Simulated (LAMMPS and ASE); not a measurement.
Interatomic potentials scored against PBE, large cores on Se, Te, I, Au, Hg on 5 thermal frames of Au (fcc), 32 atoms, from DFT MD at 670 K and 0 GPa (started from the crystal; by its diffusion the run was solid).

Reference: DFT, PBE, plane waves, the unnamed code's default PAW set, large cores on Se, Te, I, Au, Hg, run with the unnamed code on a 2x2x2 k-mesh shifted by half a step, whose own sampling error enters the misses (most for metals); rms force 0.60 eV/Å, static pressure -1.0 GPa, which carries the basis error of a finite cutoff. Potentials ran in LAMMPS and ASE. The MPtrj networks were trained on PBE and PBE+U, and their training set holds relaxations of crystals, many of these compositions among them. Potentials trained on another functional, or fitted to measurement, also carry the gap between that and the reference.

- EMT: effective-medium theory as shipped with ASE
- CHGNet r2SCAN: CHGNet transfer-learned on r2SCAN data
- EAM-type universal-3 set of Foiles, Baskes and Daw: classical MD, LAMMPS pair style eam, the elements' _u3.eam files (universal-3 set of Foiles, Baskes and Daw)
- SevenNet-l3i5: SevenNet-l3i5, trained on MPtrj
- fitted Lennard-Jones: Lennard-Jones 12-6 pair potential, with sigma and epsilon fitted to these very forces
- SevenNet-0: SevenNet-0, trained on MPtrj
- MEAM library.meam-Au: classical MD, LAMMPS pair style meam, file library.meam (library.meam-Au)
- CHGNet 0.3.0: CHGNet 0.3.0, trained on MPtrj (PBE and PBE+U)

Task: Which of these can stand in for the reference forces here, and which do worse than predicting no force at all?

Result: Best of all: SevenNet-0, 12 % of the rms force. Best of those that run as cheap classical or fitted potentials: fitted Lennard-Jones, 23 %. Within 20 %: SevenNet-l3i5, SevenNet-0. Worse than zero force: MEAM library.meam-Au. All, as per cent of the rms force: SevenNet-0 12, SevenNet-l3i5 12, fitted Lennard-Jones 23, CHGNet 0.3.0 44, EAM-type universal-3 set of Foiles, Baskes and Daw 54, EMT 65, CHGNet r2SCAN 76, MEAM library.meam-Au 117.

Caution: the potential MEAM library.meam-Au is a first-neighbour MEAM set with a 4 Å cutoff, used here without a parameter file and away from the static properties it was fitted to. The frames' cell is also wide: 8.53 Å along two fcc cells, where the starting crystal had 4.08 Å for each. Potentials fitted to gold's measured lattice are thus under strong tension here, and their misses needn't hold at their own lattice constant.
